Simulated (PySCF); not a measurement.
PySCF 2.14.0, BP86/def2-svp, df: C[SiH2]CC[Si](O)(O)O, 20 atoms. The geometry is a generated start, not checked to be a minimum at this level.

```yaml
task: energy
method: bp86
basis: def2-svp
two_electron_scheme: density fitting
mol.max_memory: 3000 MB
mf.max_cycle: 100
mf.conv_tol: 1e-09 (default)
mf.grids.level: 3 (default)
basis_functions: 180
grid_points: 240656
```

```xyz
20

Si     1.7144    -0.2280    -1.3831
C      3.3207    -1.0176    -0.7529
C      0.4268    -0.1797     0.0141
C     -0.8993     0.4414    -0.4323
Si    -2.1801     0.5338     0.9718
O     -1.6344     1.4572     2.1986
O     -2.4854    -0.9493     1.5735
O     -3.5936     1.1638     0.4594
H      1.1895    -1.0127    -2.5124
H      1.9911     1.1394    -1.8499
H      3.1534    -2.0307    -0.3985
H      3.7485    -0.4498     0.0678
H      4.0655    -1.0661    -1.5404
H      0.2349    -1.1900     0.3818
H      0.8119     0.3847     0.8658
H     -0.7059     1.4384    -0.8310
H     -1.2941    -0.1402    -1.2667
H     -1.7336     2.4033     2.1484
H     -1.9214    -1.2831     2.2658
H     -4.2090     0.5851     0.0200
```

With the defaults (mf.DIIS = CDIIS, mf.diis = true, mf.diis_space = 8, mf.init_guess = minao, newton = off, mf.level_shift = 0) it converges in 13 Fock builds. One run each on 2 threads, 1 BLAS thread, with these changes:
- mf.diis_space = 5
- mf.init_guess = atom
- mf.init_guess = 1e
- newton = Hessian by the SCF's own integrals
- mf.level_shift = 1 Hartree
- mf.init_guess = huckel
- mf.diis = false
- mf.DIIS = EDIIS
- mf.init_guess = mod_huckel

Problem. Which runs fail or end elsewhere than the default run?

Solution. No convergence: mf.DIIS = EDIIS; mf.diis = false (the run ends without SCF convergence in 100 cycles). The rest reach the solution of the defaults.

| setting | Fock builds | end |
|---|---|---|
| the defaults | 13 | same solution |
| mf.init_guess = atom | 13 | same solution |
| mf.diis_space = 5 | 14 | same solution |
| mf.init_guess = mod_huckel | 18 | same solution |
| mf.init_guess = huckel | 19 | same solution |
| mf.init_guess = 1e | 24 | same solution |
| newton = Hessian by the SCF's own integrals | 29 | same solution |
| mf.level_shift = 1 Hartree | 35 | same solution |
| mf.DIIS = EDIIS | 101 | no convergence |
| mf.diis = false | 101 | no convergence |

Under newton the count holds the products with the orbital Hessian.
